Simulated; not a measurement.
Consider a periodic stack without vacuum, fcc Cu (0 0 1) on cubic ZrO2 (0 0 1) (film strained to the substrate, faces as cut): substrate slab O10Zr6, film Cu12, surface cells [[1, 0], [1, 1]] and [[0, -1], [2, 1]], film strained by -0.3 and -0.3 %, faces Zr/Zr and Cu/Cu as cut (like faces can put a slab off its formula). Its start:

```xyz
28
Lattice="3.6176 0.0000 -0.0283 0.0000 3.6176 -0.0367 0.0823 -0.8880 26.6009" Properties=species:S:1:pos:R:3 pbc="T T T"
O      1.8756    -0.2175     2.0443
O      3.6919     1.6049     2.4579
O      1.8279    -0.1113     7.3046
O      3.6427     1.7027     7.7684
O      3.6387     1.6707     5.1332
O      1.8326    -0.1410     4.6818
O      1.9850    -0.0589    12.6144
O      3.7933     1.7504    13.0171
O      3.6965     1.7278    10.3902
O      1.8772    -0.0864     9.9393
Zr     3.6268    -0.1941     3.5822
Zr     1.9036     1.5716     1.0008
Zr     3.6793    -0.0944     8.8623
Zr     1.8382     1.6859     6.2162
Zr     3.8331    -0.0531    14.0718
Zr     1.8897     1.7414    11.4948
Cu     2.3396     1.8935    18.0791
Cu     0.5191     0.0849    18.1030
Cu     0.5053     1.8747    16.2828
Cu     2.2721     0.0698    16.2702
Cu     2.3828     1.9534    21.6991
Cu     0.5715     0.1406    21.7308
Cu     0.5569     1.9183    19.8969
Cu     2.3638     0.1110    19.9003
Cu     2.4059     2.0455    25.3001
Cu     0.5496     0.2057    25.3781
Cu     0.5808     1.9833    23.5201
Cu     2.3792     0.1835    23.5270
```

The start was prepared with a machine-learned potential, and the result is one local minimum, with the in-plane cell held and forces under 0.04 eV/Å; the film can end far from its bulk form.

Level of theory: PBE (plane waves to 420 eV, PAW). No spin–orbit coupling; the runs are not spin-polarised; PBE gaps are too small against experiment. Its k-point mesh 9×9×1, Fermi–Dirac width 0.05 eV.

**Question.** Predict the relaxed interface.

**Answer.** 
- interface area: 13.1 Å²
- period: 26.36 Å
- gaps between the outermost planes at the two interfaces: 2.13 and 2.13 Å
- Cu–Zr contacts across the interfaces within 1.22 times the sum of covalent radii: 8, mean 2.83 Å
